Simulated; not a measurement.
Subject: the energy of the reaction as written. Reaction: 4 cell B + 1/2 O2 (gas) → cell A. The sign is products less reactants.

Cell A: a slab of BAs (zinc blende, F-43m) cut along (110), 65 atoms, rectangular cell of 13.60 × 9.62 Å (130.8 Å²), symmetry Pm within 0.02 Å, 6.6 Å thick under 16 Å of vacuum, in-plane vectors held at the crystal's; planes from bottom to top: As8 | B8 | B8As8 × 2 | B7 | BAs8 | O, its two faces unlike (dipole correction applied); added, foreign or displaced atoms, above the top plane and within the planes: two times B bound to 3 As at 2.01–2.05 Å; O bound to 1 B at 1.26 Å; spin state with PBE: net moment 0.0 μB a cell, k-point mesh 2×3×1.
```
CELL_PARAMETERS angstrom
     13.60290     0.00000     0.00000
      0.00000     9.61870     0.00000
      0.00000     0.00000    22.47825
ATOMIC_POSITIONS crystal
  B  0.43809 0.14665 0.37235
  B  0.31252 0.36752 0.42935
  B  0.06250 0.36800 0.42916
  B  0.18760 0.14778 0.37240
  As 0.18767 0.99172 0.43157
  As 0.31283 0.25030 0.34771
  As 0.06250 0.25138 0.34749
  As 0.43771 0.99092 0.43163
  B  0.18788 0.11913 0.50846
  B  0.06250 0.39730 0.56497
  B  0.31477 0.39946 0.56521
  B  0.43831 0.11789 0.50874
  As 0.43739 0.00048 0.58985
  As 0.06250 0.24128 0.50616
  As 0.31319 0.24186 0.50642
  As 0.18756 0.00127 0.58979
  B  0.43776 0.64652 0.37334
  B  0.31264 0.86890 0.42953
  B  0.06250 0.86977 0.42973
  B  0.18755 0.64770 0.37271
  As 0.18748 0.49000 0.43107
  As 0.31287 0.75040 0.34826
  As 0.06250 0.75189 0.34820
  As 0.43762 0.48880 0.43177
  B  0.18724 0.61734 0.50769
  B  0.06250 0.89774 0.56500
  B  0.31244 0.89702 0.56482
  B  0.43674 0.61469 0.50861
  As 0.43114 0.51380 0.59171
  As 0.06250 0.74141 0.50598
  As 0.31197 0.74084 0.50602
  As 0.18690 0.50561 0.59038
  B  0.93740 0.14778 0.37240
  B  0.81248 0.36752 0.42935
  B  0.56250 0.36619 0.43165
  B  0.68691 0.14665 0.37235
  As 0.68729 0.99092 0.43163
  As 0.81217 0.25030 0.34771
  As 0.56250 0.25157 0.34821
  As 0.93733 0.99172 0.43157
  B  0.68669 0.11789 0.50874
  B  0.56250 0.34452 0.59007
  B  0.81023 0.39946 0.56521
  B  0.93712 0.11913 0.50846
  As 0.93744 0.00127 0.58979
  As 0.56250 0.24290 0.50739
  As 0.81181 0.24186 0.50642
  As 0.68761 0.00048 0.58985
  B  0.93745 0.64770 0.37271
  B  0.81236 0.86890 0.42953
  B  0.56250 0.86755 0.43034
  B  0.68724 0.64652 0.37334
  As 0.68738 0.48880 0.43177
  As 0.81213 0.75040 0.34826
  As 0.56250 0.75049 0.34855
  As 0.93752 0.49000 0.43107
  B  0.68826 0.61469 0.50861
  B  0.56250 0.89638 0.56514
  B  0.81256 0.89702 0.56482
  B  0.93776 0.61734 0.50769
  As 0.93810 0.50561 0.59038
  As 0.56250 0.73875 0.50674
  As 0.81303 0.74084 0.50602
  As 0.69386 0.51380 0.59171
  O  0.56250 0.28468 0.64004
```

Cell B: a slab of BAs (zinc blende, F-43m) cut along (110), 16 atoms, rectangular cell of 6.80 × 4.81 Å (32.7 Å²), symmetry Pmn2₁ within 0.02 Å, 5.5 Å thick under 16 Å of vacuum, in-plane vectors held at the crystal's; planes from bottom to top: As2 | B2 | B2As2 × 2 | B2 | As2; all atoms within 0.5 Å of the crystal's sites, in a cell too small to show a reconstruction; spin state with PBE: run without spin, k-point mesh 5×6×1.
```xyz
16
Lattice="6.8015 0.0000 0.0000 0.0000 4.8094 0.0000 0.0000 0.0000 21.1011" Properties=species:S:1:pos:R:3 pbc="T T T"
B      5.9513     1.4005     8.3820
B      4.2509     3.5221     9.6663
B      0.8502     3.5221     9.6663
B      2.5505     1.4005     8.3820
As     2.5505    -0.1079     9.7069
As     4.2509     2.3994     7.8245
As     0.8502     2.3994     7.8245
As     5.9513     4.7015     9.7069
B      2.5505     1.1174    11.4348
B      0.8502     3.8051    12.7190
B      4.2509     3.8051    12.7190
B      5.9513     1.1174    11.4348
As     5.9513    -0.0053    13.2766
As     0.8502     2.2968    11.3942
As     4.2509     2.2968    11.3942
As     2.5505     4.8041    13.2766
```

Reference: an isolated O2 molecule (triplet) in a box of 11 × 11 × 13 Å.

Plane-wave PAW calculations with the program, its PAW set soft_1, cutoff 420 eV, 500 eV for r2SCAN. The structures are at rest with PBE, within the held lattices; other levels are single points on them. Neutral cells; Fermi-Dirac smearing of at most 0.05 eV in the solids, energies taken to zero width. The lattices are those relaxed with PBE, so at other levels the solids can be strained, which adds to the spread. Larger cells are relaxed from a start prepared with the learned potential CHGNet, on a coarser mesh till forces fall under 0.03 eV/Å, which some starts already meet. A dispersion term (D3(BJ), or D4 for r2SCAN) was computed beside these levels and is taken off wherever the name lacks it. Space groups of crystals are read within 0.01 Å. Nuclei at rest; no vibrational terms. No structure search was made; lower ones may exist. No search over spin orders was made beyond those shown. Values are for these cell sizes. The cells' k-point meshes differ in density, so the last digit is unsettled.

Question: Predict the value from PBE.

Answer: -1.83 eV, for 4 cell B + 1/2 O2 (gas) → cell A.

Question: What do the other levels give, and how wide is the spread?

Answer: 
```
Method  value (eV)  less PBE
------  ----------  --------
r2SCAN       -1.69      0.14
```

The levels shown span 0.14 eV, from PBE (-1.83) to r2SCAN (-1.69).
